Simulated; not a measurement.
# Response to strain in CdF2

Take CdF2 in the fluorite structure (space group Fm-3m, No. 225; a = 5.481 Å) as the base. Axes: x, y, z lie along the cube axes.

Strains are applied to the cell and any free atomic positions relax.

Calculations: PBE/PAW, no SOC.

Notes on the quantities. energy relative to the base: free energy F.

```tsv
uniaxial strain ε_zz (%)	energy relative to the base (meV/atom)
-3	6.6
-2.5	4.6
-2	?
-1.5	1.6
-1	0.7
-0.5	0.2
0	0.0
```

Fit ΔE = Aε² + Bε³ (ε in %) to the rows shown and predict the withheld row.

Least squares on the printed values gives A = 0.709 and B = -0.0088 meV/atom (largest residual 0.0 meV/atom); this predicts 2.9 meV/atom, and the run gives 2.9 meV/atom, in agreement.

No phonon test of stability was made.
